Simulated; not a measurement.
**Ni3N (space group P6_322, No. 182; non-magnetic; a cell from a computed database, its experimental status unchecked)**

```
CELL_PARAMETERS angstrom
      4.54592     0.00000     0.00000
     -2.27296     3.93689     0.00000
      0.00000     0.00000     4.24016
ATOMIC_POSITIONS crystal
  Ni 0.00000 0.67084 0.50000
  Ni 0.32916 0.00000 0.00000
  Ni 0.32916 0.32916 0.50000
  Ni 0.00000 0.32916 0.00000
  Ni 0.67084 0.00000 0.50000
  Ni 0.67084 0.67084 0.00000
  N  0.66667 0.33333 0.75000
  N  0.33333 0.66667 0.25000
```

Computed with PBEsol/PAW, scalar-relativistic without spin-orbit coupling. k-mesh 12×12×11 (Γ-centred); smearing 0.05 eV (Fermi–Dirac).

| Item | Result |
|---|---|
| Volume per atom | 9.49 Å³ |
| Density | 8.32 g/cm³ |
| Band gap | zero |
| Total energy | -4448.396 eV/atom (σ→0; compares only within this code and set-up) |

Whether these cells are dynamically stable was not tested. Starting moments died away, wholly or in part, for the base; another magnetic solution may exist. All final runs are without spin polarisation.
